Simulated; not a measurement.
Consider this model of liquid or glassy (it is in mid-quench) C100. The frame is taken from the quench, at a set temperature of 2025 K (mean kinetic temperature of the ramp that ends there 2190 K), run with the CHGNet potential and a short-range wall. The volume is set by the preparation, not predicted. It is a model cell: composition and starting density were chosen by hand, and all elements were melted together. Levels lie close to the Fermi energy in this frame, and no moments were tried. The stretch lasted under a few ps.

```
CELL_PARAMETERS angstrom
      9.27296     0.00000     0.00000
      0.00000     9.27296     0.00000
      0.00000     0.00000     9.27296
ATOMIC_POSITIONS crystal
  C  0.62945 0.77668 0.38011
  C  0.14784 0.95780 0.05583
  C  0.90066 0.55239 0.49012
  C  0.65434 0.90879 0.16850
  C  0.69113 0.06299 0.20882
  C  0.69875 0.13916 0.56993
  C  0.93841 0.40791 0.04563
  C  0.98910 0.88770 0.49828
  C  0.88628 0.79715 0.18021
  C  0.43399 0.52640 0.42676
  C  0.96663 0.94417 0.82837
  C  0.31343 0.12505 0.48762
  C  0.76697 0.15165 0.09096
  C  0.18527 0.04876 0.94931
  C  0.56414 0.78899 0.95832
  C  0.60660 0.78669 0.51949
  C  0.26604 0.61944 0.65315
  C  0.87795 0.96586 0.55591
  C  0.49125 0.90492 0.58521
  C  0.08656 0.31626 0.50036
  C  0.00454 0.00157 0.10866
  C  0.73612 0.55555 0.95325
  C  0.10656 0.72637 0.83621
  C  0.39654 0.36415 0.17312
  C  0.40037 0.39645 0.84396
  C  0.78863 0.05329 0.47421
  C  0.03218 0.66213 0.96601
  C  0.04672 0.89110 0.34095
  C  0.27462 0.30025 0.85882
  C  0.42922 0.42018 0.70010
  C  0.66613 0.67061 0.57836
  C  0.41522 0.00936 0.47286
  C  0.92209 0.23911 0.71792
  C  0.00006 0.27158 0.11553
  C  0.33104 0.50294 0.95947
  C  0.57160 0.86657 0.29657
  C  0.32326 0.22861 0.59984
  C  0.50420 0.02680 0.96417
  C  0.09071 0.23843 0.37963
  C  0.61825 0.66469 0.72262
  C  0.07236 0.08469 0.86337
  C  0.16493 0.01224 0.31762
  C  0.57304 0.27570 0.39187
  C  0.47691 0.26976 0.67051
  C  0.04345 0.52530 0.02938
  C  0.79836 0.40739 0.01707
  C  0.93517 0.14939 0.11393
  C  0.94593 0.77306 0.02831
  C  0.57062 0.22898 0.53938
  C  0.30232 0.17250 0.95893
  C  0.52031 0.92982 0.73201
  C  0.62522 0.54445 0.26700
  C  0.10628 0.30628 0.23318
  C  0.57342 0.91766 0.02932
  C  0.30355 0.73788 0.07203
  C  0.46027 0.16553 0.01566
  C  0.79269 0.60260 0.58044
  C  0.05323 0.83012 0.74482
  C  0.54853 0.21503 0.81084
  C  0.48675 0.05624 0.80434
  C  0.93442 0.94621 0.24589
  C  0.96993 0.68212 0.24472
  C  0.30741 0.66120 0.93871
  C  0.33657 0.62783 0.34433
  C  0.96460 0.40780 0.54101
  C  0.19005 0.29230 0.61961
  C  0.57426 0.26610 0.93697
  C  0.70500 0.58095 0.79517
  C  0.81610 0.04288 0.31032
  C  0.93836 0.92704 0.99077
  C  0.24848 0.67487 0.80541
  C  0.18286 0.43667 0.02915
  C  0.42784 0.50032 0.10408
  C  0.80843 0.50810 0.70017
  C  0.56665 0.19547 0.26381
  C  0.71859 0.28529 0.99767
  C  0.37122 0.51285 0.57701
  C  0.79424 0.12954 0.71551
  C  0.55047 0.44783 0.36825
  C  0.60002 0.79716 0.79404
  C  0.17571 0.68339 0.42198
  C  0.15693 0.70302 0.56707
  C  0.45597 0.96045 0.30688
  C  0.04878 0.19323 0.77155
  C  0.87242 0.62561 0.35097
  C  0.23365 0.34145 0.14504
  C  0.16535 0.28448 0.75481
  C  0.34760 0.62893 0.19219
  C  0.24845 0.86262 0.12146
  C  0.48493 0.23927 0.16720
  C  0.73274 0.76107 0.17549
  C  0.86121 0.99053 0.70602
  C  0.57448 0.55601 0.12445
  C  0.72807 0.66536 0.30284
  C  0.88874 0.38780 0.67360
  C  0.29945 0.94449 0.24672
  C  0.09836 0.72768 0.31289
  C  0.19319 0.13495 0.39370
  C  0.65149 0.67652 0.03674
  C  0.04779 0.79640 0.60769
```

All values below come from PBE, scalar-relativistic without spin-orbit coupling (plane waves to 420 eV, PAW). Sampling: one k-point at (1/4, 1/4, 1/4); Fermi-Dirac width 0.1 eV; no spin polarisation. One k-point is coarse where levels lie close to the Fermi energy, as here: forces can move by some tenths of an eV/Å on a denser mesh.

Q: What static pressure (without the ions' kinetic part) does the frame have on this sampling and cutoff?

A: 9.64 GPa

Q: What forces act on the atoms?

A: 
```json
[
 {"atom": "C1", "Fx": "2.62", "Fy": "-2.43", "Fz": "1.29"},
 {"atom": "C2", "Fx": "0.04", "Fy": "-0.57", "Fz": "2.21"},
 {"atom": "C3", "Fx": "-0.28", "Fy": "-0.67", "Fz": "-4.93"},
 {"atom": "C4", "Fx": "-3.56", "Fy": "-1.00", "Fz": "-0.70"},
 {"atom": "C5", "Fx": "2.42", "Fy": "2.68", "Fz": "-0.38"},
 {"atom": "C6", "Fx": "0.22", "Fy": "1.22", "Fz": "0.09"},
 {"atom": "C7", "Fx": "3.18", "Fy": "-0.37", "Fz": "2.84"},
 {"atom": "C8", "Fx": "0.79", "Fy": "-0.91", "Fz": "0.21"},
 {"atom": "C9", "Fx": "1.90", "Fy": "-3.19", "Fz": "-3.44"},
 {"atom": "C10", "Fx": "-4.60", "Fy": "1.25", "Fz": "2.95"},
 {"atom": "C11", "Fx": "-0.27", "Fy": "2.99", "Fz": "-2.09"},
 {"atom": "C12", "Fx": "1.26", "Fy": "-0.10", "Fz": "1.24"},
 {"atom": "C13", "Fx": "2.64", "Fy": "2.37", "Fz": "-2.33"},
 {"atom": "C14", "Fx": "3.45", "Fy": "5.14", "Fz": "-1.92"},
 {"atom": "C15", "Fx": "4.52", "Fy": "-2.55", "Fz": "-4.09"},
 {"atom": "C16", "Fx": "-4.51", "Fy": "2.64", "Fz": "0.58"},
 {"atom": "C17", "Fx": "-0.46", "Fy": "1.90", "Fz": "-0.13"},
 {"atom": "C18", "Fx": "0.98", "Fy": "-0.50", "Fz": "0.86"},
 {"atom": "C19", "Fx": "1.82", "Fy": "0.76", "Fz": "-3.33"},
 {"atom": "C20", "Fx": "-1.73", "Fy": "2.40", "Fz": "3.66"},
 {"atom": "C21", "Fx": "-3.06", "Fy": "2.95", "Fz": "2.05"},
 {"atom": "C22", "Fx": "-1.97", "Fy": "1.53", "Fz": "-2.91"},
 {"atom": "C23", "Fx": "0.76", "Fy": "-2.01", "Fz": "1.38"},
 {"atom": "C24", "Fx": "-2.73", "Fy": "0.13", "Fz": "-0.24"},
 {"atom": "C25", "Fx": "-3.70", "Fy": "4.00", "Fz": "3.61"},
 {"atom": "C26", "Fx": "-0.62", "Fy": "1.30", "Fz": "-4.78"},
 {"atom": "C27", "Fx": "-1.44", "Fy": "4.08", "Fz": "-1.39"},
 {"atom": "C28", "Fx": "1.33", "Fy": "2.36", "Fz": "2.85"},
 {"atom": "C29", "Fx": "0.35", "Fy": "-5.07", "Fz": "2.37"},
 {"atom": "C30", "Fx": "1.12", "Fy": "1.98", "Fz": "-4.30"},
 {"atom": "C31", "Fx": "-1.46", "Fy": "1.44", "Fz": "4.49"},
 {"atom": "C32", "Fx": "2.99", "Fy": "-3.79", "Fz": "-1.05"},
 {"atom": "C33", "Fx": "-6.69", "Fy": "-0.41", "Fz": "1.35"},
 {"atom": "C34", "Fx": "0.74", "Fy": "7.18", "Fz": "1.33"},
 {"atom": "C35", "Fx": "2.12", "Fy": "0.69", "Fz": "2.63"},
 {"atom": "C36", "Fx": "-4.20", "Fy": "5.09", "Fz": "-5.57"},
 {"atom": "C37", "Fx": "1.58", "Fy": "-2.63", "Fz": "-2.08"},
 {"atom": "C38", "Fx": "0.46", "Fy": "1.07", "Fz": "-1.03"},
 {"atom": "C39", "Fx": "2.02", "Fy": "2.50", "Fz": "-1.80"},
 {"atom": "C40", "Fx": "-1.15", "Fy": "4.64", "Fz": "0.59"},
 {"atom": "C41", "Fx": "-1.51", "Fy": "-3.63", "Fz": "-2.55"},
 {"atom": "C42", "Fx": "4.46", "Fy": "-4.81", "Fz": "-1.37"},
 {"atom": "C43", "Fx": "-0.48", "Fy": "4.07", "Fz": "1.85"},
 {"atom": "C44", "Fx": "1.39", "Fy": "1.04", "Fz": "-3.34"},
 {"atom": "C45", "Fx": "2.50", "Fy": "-4.85", "Fz": "-0.40"},
 {"atom": "C46", "Fx": "-2.24", "Fy": "4.45", "Fz": "-3.78"},
 {"atom": "C47", "Fx": "-4.22", "Fy": "-2.40", "Fz": "-1.92"},
 {"atom": "C48", "Fx": "-0.71", "Fy": "2.83", "Fz": "0.03"},
 {"atom": "C49", "Fx": "4.22", "Fy": "-1.53", "Fz": "0.36"},
 {"atom": "C50", "Fx": "-1.09", "Fy": "0.66", "Fz": "-1.60"},
 {"atom": "C51", "Fx": "0.69", "Fy": "-2.36", "Fz": "-2.96"},
 {"atom": "C52", "Fx": "0.00", "Fy": "-1.58", "Fz": "-2.16"},
 {"atom": "C53", "Fx": "0.97", "Fy": "-2.08", "Fz": "-3.37"},
 {"atom": "C54", "Fx": "-0.65", "Fy": "-0.59", "Fz": "0.85"},
 {"atom": "C55", "Fx": "1.11", "Fy": "-5.10", "Fz": "1.17"},
 {"atom": "C56", "Fx": "-0.58", "Fy": "1.92", "Fz": "4.33"},
 {"atom": "C57", "Fx": "3.86", "Fy": "-4.94", "Fz": "-0.77"},
 {"atom": "C58", "Fx": "-2.94", "Fy": "1.09", "Fz": "6.42"},
 {"atom": "C59", "Fx": "-3.08", "Fy": "-6.85", "Fz": "-11.51"},
 {"atom": "C60", "Fx": "2.59", "Fy": "-0.38", "Fz": "4.95"},
 {"atom": "C61", "Fx": "-1.67", "Fy": "-3.04", "Fz": "-0.99"},
 {"atom": "C62", "Fx": "-0.39", "Fy": "-1.62", "Fz": "4.52"},
 {"atom": "C63", "Fx": "2.53", "Fy": "-1.76", "Fz": "1.40"},
 {"atom": "C64", "Fx": "-1.31", "Fy": "-1.49", "Fz": "1.10"},
 {"atom": "C65", "Fx": "-0.80", "Fy": "4.04", "Fz": "-0.45"},
 {"atom": "C66", "Fx": "0.38", "Fy": "2.04", "Fz": "-7.55"},
 {"atom": "C67", "Fx": "-0.87", "Fy": "2.78", "Fz": "4.49"},
 {"atom": "C68", "Fx": "5.35", "Fy": "-8.64", "Fz": "7.37"},
 {"atom": "C69", "Fx": "-1.16", "Fy": "-0.06", "Fz": "3.89"},
 {"atom": "C70", "Fx": "-0.14", "Fy": "-5.54", "Fz": "-5.02"},
 {"atom": "C71", "Fx": "-1.42", "Fy": "-0.97", "Fz": "-3.93"},
 {"atom": "C72", "Fx": "1.84", "Fy": "3.33", "Fz": "-0.99"},
 {"atom": "C73", "Fx": "-0.86", "Fy": "0.99", "Fz": "0.77"},
 {"atom": "C74", "Fx": "-3.87", "Fy": "1.39", "Fz": "1.81"},
 {"atom": "C75", "Fx": "6.81", "Fy": "-4.77", "Fz": "4.13"},
 {"atom": "C76", "Fx": "-1.00", "Fy": "-4.23", "Fz": "3.79"},
 {"atom": "C77", "Fx": "1.14", "Fy": "1.38", "Fz": "4.25"},
 {"atom": "C78", "Fx": "-0.13", "Fy": "1.64", "Fz": "-2.18"},
 {"atom": "C79", "Fx": "-0.71", "Fy": "-2.32", "Fz": "-0.71"},
 {"atom": "C80", "Fx": "-6.19", "Fy": "1.77", "Fz": "3.47"},
 {"atom": "C81", "Fx": "7.67", "Fy": "-3.14", "Fz": "-0.41"},
 {"atom": "C82", "Fx": "3.46", "Fy": "-3.61", "Fz": "-1.05"},
 {"atom": "C83", "Fx": "-7.19", "Fy": "0.47", "Fz": "5.83"},
 {"atom": "C84", "Fx": "-0.25", "Fy": "1.69", "Fz": "1.60"},
 {"atom": "C85", "Fx": "2.89", "Fy": "-2.61", "Fz": "0.41"},
 {"atom": "C86", "Fx": "-1.17", "Fy": "1.02", "Fz": "2.62"},
 {"atom": "C87", "Fx": "0.65", "Fy": "1.45", "Fz": "6.79"},
 {"atom": "C88", "Fx": "-0.19", "Fy": "0.78", "Fz": "-2.32"},
 {"atom": "C89", "Fx": "0.06", "Fy": "2.46", "Fz": "2.73"},
 {"atom": "C90", "Fx": "-5.58", "Fy": "0.53", "Fz": "-6.68"},
 {"atom": "C91", "Fx": "1.79", "Fy": "0.20", "Fz": "-4.51"},
 {"atom": "C92", "Fx": "-0.02", "Fy": "0.46", "Fz": "2.56"},
 {"atom": "C93", "Fx": "0.35", "Fy": "1.53", "Fz": "1.57"},
 {"atom": "C94", "Fx": "-3.97", "Fy": "1.02", "Fz": "1.68"},
 {"atom": "C95", "Fx": "3.14", "Fy": "-1.91", "Fz": "-1.22"},
 {"atom": "C96", "Fx": "0.48", "Fy": "0.07", "Fz": "1.00"},
 {"atom": "C97", "Fx": "-4.55", "Fy": "5.16", "Fz": "-3.40"},
 {"atom": "C98", "Fx": "1.21", "Fy": "-2.57", "Fz": "0.14"},
 {"atom": "C99", "Fx": "0.83", "Fy": "-2.55", "Fz": "2.63"},
 {"atom": "C100", "Fx": "1.68", "Fy": "1.60", "Fz": "-3.47"}
]
```
(forces in eV/Å)
